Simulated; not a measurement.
Subject: the energy of configuration A over configuration B. The value is E(A) − E(B).

Cell A: a cell of 64 sites of AlN (wurtzite, P6₃mc) with composition Al24In8N32, with In on the same 8 Al sites as in cell B but the polarity reversed: the N bonded to each cation along the c axis lies below it, not above it as in cell B; no site is vacant; spin state with PBE: run without spin, k-point mesh 4×2×2.
```yaml
crystal:
  lattice:
    - [6.25952, 0.00000, 0.00000]
    - [0.00000, 10.84181, 0.00000]
    - [0.00000, 0.00000, 10.03480]
  atoms:
    - { symbol: In, position: [0.24239, 0.08139, 0.26410] }
    - { symbol: Al, position: [0.50169, 0.16905, 0.49171] }
    - { symbol: N, position: [0.24657, 0.08566, 0.54869] }
    - { symbol: N, position: [0.52256, 0.17699, 0.30473] }
    - { symbol: Al, position: [0.99348, 0.33670, 0.24332] }
    - { symbol: In, position: [0.23687, 0.41958, 0.49258] }
    - { symbol: N, position: [0.97565, 0.32918, 0.57308] }
    - { symbol: N, position: [0.24506, 0.41579, 0.28485] }
    - { symbol: Al, position: [0.24493, 0.08435, 0.73789] }
    - { symbol: In, position: [0.50577, 0.17440, 0.00523] }
    - { symbol: N, position: [0.22843, 0.09082, 0.06006] }
    - { symbol: N, position: [0.47913, 0.15974, 0.80035] }
    - { symbol: Al, position: [0.00097, 0.33966, 0.75746] }
    - { symbol: Al, position: [0.24392, 0.42420, 0.00763] }
    - { symbol: N, position: [0.99540, 0.33615, 0.05817] }
    - { symbol: N, position: [0.22888, 0.42945, 0.82104] }
    - { symbol: Al, position: [0.24583, 0.58256, 0.24706] }
    - { symbol: Al, position: [0.49927, 0.65973, 0.50758] }
    - { symbol: N, position: [0.24641, 0.59517, 0.57181] }
    - { symbol: N, position: [0.49861, 0.64190, 0.32188] }
    - { symbol: Al, position: [0.99833, 0.82492, 0.25131] }
    - { symbol: Al, position: [0.24635, 0.91059, 0.51402] }
    - { symbol: N, position: [0.01213, 0.82095, 0.56771] }
    - { symbol: N, position: [0.22741, 0.90085, 0.32944] }
    - { symbol: Al, position: [0.24528, 0.58787, 0.75682] }
    - { symbol: Al, position: [0.50474, 0.65948, 0.99652] }
    - { symbol: N, position: [0.24951, 0.59004, 0.06080] }
    - { symbol: N, position: [0.50152, 0.66096, 0.80992] }
    - { symbol: Al, position: [0.00080, 0.82496, 0.74950] }
    - { symbol: In, position: [0.24357, 0.91489, 0.98922] }
    - { symbol: N, position: [0.98569, 0.82058, 0.06784] }
    - { symbol: N, position: [0.24826, 0.91636, 0.78075] }
    - { symbol: Al, position: [0.75907, 0.08910, 0.24625] }
    - { symbol: Al, position: [0.99383, 0.17340, 0.49944] }
    - { symbol: N, position: [0.74794, 0.09627, 0.54658] }
    - { symbol: N, position: [0.97706, 0.18318, 0.31648] }
    - { symbol: Al, position: [0.50760, 0.34147, 0.24993] }
    - { symbol: Al, position: [0.75387, 0.41837, 0.49653] }
    - { symbol: N, position: [0.51611, 0.33066, 0.54080] }
    - { symbol: N, position: [0.75747, 0.41925, 0.30977] }
    - { symbol: In, position: [0.76098, 0.07798, 0.75155] }
    - { symbol: Al, position: [0.00086, 0.17353, 0.99799] }
    - { symbol: N, position: [0.77734, 0.07505, 0.05876] }
    - { symbol: N, position: [0.02636, 0.17735, 0.81388] }
    - { symbol: In, position: [0.49976, 0.34286, 0.74775] }
    - { symbol: Al, position: [0.75591, 0.42496, 0.00390] }
    - { symbol: N, position: [0.50337, 0.35786, 0.06379] }
    - { symbol: N, position: [0.77152, 0.42838, 0.82031] }
    - { symbol: Al, position: [0.75234, 0.58013, 0.25246] }
    - { symbol: Al, position: [0.99957, 0.66372, 0.50252] }
    - { symbol: N, position: [0.75261, 0.58108, 0.56379] }
    - { symbol: N, position: [0.99783, 0.66162, 0.31415] }
    - { symbol: In, position: [0.49877, 0.82265, 0.24936] }
    - { symbol: In, position: [0.75073, 0.91341, 0.49653] }
    - { symbol: N, position: [0.48492, 0.82134, 0.56573] }
    - { symbol: N, position: [0.77108, 0.92506, 0.29110] }
    - { symbol: Al, position: [0.75662, 0.58631, 0.75213] }
    - { symbol: Al, position: [0.99689, 0.66373, 0.00221] }
    - { symbol: N, position: [0.75211, 0.58560, 0.06535] }
    - { symbol: N, position: [0.00044, 0.66710, 0.81616] }
    - { symbol: Al, position: [0.50065, 0.82512, 0.75132] }
    - { symbol: Al, position: [0.75897, 0.91007, 0.00236] }
    - { symbol: N, position: [0.51833, 0.82269, 0.04295] }
    - { symbol: N, position: [0.75365, 0.89576, 0.81509] }
```

Cell B: a supercell of 64 sites of AlN (wurtzite, P6₃mc) with In on an Al site (4 N at 2.04–2.08 Å); In on an Al site (4 N at 2.06–2.07 Å); In on an Al site (4 N at 2.06 Å); In on an Al site (4 N at 2.06–2.08 Å) and more; the closest two of these centres are 3.1 Å apart, the farthest 7.3 Å; spin state with PBE: run without spin, k-point mesh 4×2×2.
```xyz
64
Lattice="6.2595 0.0000 0.0000 0.0000 10.8418 0.0000 0.0000 0.0000 10.0348" Properties=species:S:1:pos:R:3 pbc="T T T"
In     1.4886     0.9119     2.6046
Al     3.1594     1.8319     4.9468
N      1.5480     0.8746     4.6877
N      3.2310     1.9013     2.1160
Al    -0.0361     3.6485     2.4586
In     1.5312     4.5452     5.0133
N     -0.1226     3.5535     4.2932
N      1.5356     4.5061     1.9307
Al     1.5359     0.9245     7.3776
In     3.1175     1.8457    10.0842
N      1.4131     1.0616     9.2281
N      3.0561     1.7480     6.7914
Al    -0.0097     3.6893     7.5753
Al     1.5035     4.5860    10.0682
N     -0.0469     3.6655     9.4559
N      1.4325     4.6571     7.0818
Al     1.5404     6.3038     2.4512
Al     3.1222     7.1752     5.0664
N      1.5781     6.4877     4.3031
N      3.1443     6.9696     1.7944
Al    -0.0080     8.9524     2.5005
Al     1.5375     9.8906     5.1207
N      0.1462     8.9439     4.3486
N      1.4405     9.8389     1.9055
Al     1.5332     6.3868     7.5828
Al     3.1581     7.1286     9.9756
N      1.5302     6.3596     9.4582
N      3.1205     7.1495     6.9511
Al    -0.0037     8.9318     7.5443
In     1.5380     9.9359     9.8877
N     -0.1413     8.8635     9.3765
N      1.5369     9.8908     7.0173
Al     4.7433     0.9482     2.4872
Al     6.2535     1.8761     5.0217
N      4.7403     1.0539     4.3569
N      6.1443     1.9387     1.8130
Al     3.1571     3.6973     2.5051
Al     4.7279     4.5458     4.9566
N      3.2532     3.5970     4.3772
N      4.7130     4.5554     1.9186
In     4.7575     0.8639     7.5361
Al     6.2355     1.8827    10.0166
N      4.8262     0.7834     9.5998
N      6.3661     1.9890     6.8547
In     3.1735     3.6785     7.5384
Al     4.7193     4.5964    10.0933
N      3.1246     3.8593     9.6159
N      4.8600     4.6367     6.8091
Al     4.7063     6.2931     2.5143
Al     6.2805     7.2217     4.9901
N      4.6973     6.3566     4.4027
N      6.2272     7.1847     1.8853
In     3.1491     8.9149     2.5183
In     4.7294     9.9409     4.9962
N      2.9931     8.9346     4.5993
N      4.8285    10.0024     1.9036
Al     4.7429     6.3526     7.4959
Al     6.2230     7.1751    10.0400
N      4.7235     6.2961     9.3744
N      6.2859     7.2202     6.8689
Al     3.1204     8.9345     7.5308
Al     4.7283     9.8449    10.0535
N      3.2667     8.8955     9.4069
N      4.6975     9.7087     7.0474
```

All numbers come from an electronic-structure code, plane waves with PAW, its PAW set soft_1, cutoff 420 eV, 500 eV for r2SCAN. The structures are at rest with PBE, within the held lattices; other levels are single points on them. HSE06 runs on coarser k-point meshes, mended by the PBE difference between the two meshes. Neutral cells; Fermi-Dirac smearing of at most 0.05 eV in the solids, energies taken to zero width. Both cells keep the lattice of pure AlN relaxed with PBE, so with a quarter of the Al replaced by the larger In they are compressed; the strain differs between levels, which adds to the spread. Larger cells are relaxed from a start prepared with the learned potential CHGNet, on a coarser mesh till forces fall under 0.03 eV/Å, which some starts already meet. A dispersion term (D3(BJ), or D4 for r2SCAN) was computed beside these levels and is taken off wherever the name lacks it. Space groups of crystals are read within 0.01 Å. Nuclei at rest; no vibrational terms. The structures are the rest points that the relaxations reached, not proven lowest. Spin-orbit coupling is left out. No correction for cell size.

Levels: PBE, LDA, PBEsol, r2SCAN, HSE06, HSE06+D3(BJ).

Problem. Which lies lower at each level?

Solution. A: PBE (-0.06), r2SCAN (-0.06), HSE06 (-0.06), HSE06+D3(BJ) (-0.06); too close to call: LDA (-0.05), PBEsol (-0.05) (values in eV; within 0.05 eV of zero counts as too close to call). The levels shown span only 0.01 eV, too little to tell them apart.
